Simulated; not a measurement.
NaCl: element substitutions

Base system: NaCl in the rock salt structure (space group Fm-3m, No. 225).

```yaml
crystal:
  lattice:
    - [0.00000, 2.84789, 2.84789]
    - [2.84789, 0.00000, 2.84789]
    - [2.84789, 2.84789, 0.00000]
  atoms:
    - { symbol: Na, position: [0.00000, 0.00000, 0.00000] }
    - { symbol: Cl, position: [0.50000, 0.50000, 0.50000] }
```

Each row replaces one element on all its sites; cell and atoms are relaxed.

Levels (PAW): PBE (420 eV, no spin-orbit coupling); PBEsol (420 eV, no spin-orbit coupling).

The base cell above is that of PBE; each level relaxes its own structures.

```csv
case,"band gap, PBE","band gap, PBEsol"
Na → Li,6.26 eV,?
Cl → I,3.58 eV,3.60 eV
Na → Al,0.61 eV,?
```

Task: Some entries are withheld; estimate them.

Result: 
- Na → Li, band gap, PBEsol: 6.35 eV
- Na → Al, band gap, PBEsol: zero

The two levels differ by at most about 0.61 eV. They put the cases in the same order.

With I present, leaving out spin-orbit coupling can change the band edges. Stability against distortions was not tested. As relaxed here, AlCl is a hypothetical phase, not in the database extracts checked. All final runs are without spin polarisation. Gaps under 0.05 eV, about the width of the smearing, are given as zero. The zero or small gap of AlCl can change with the level of theory.
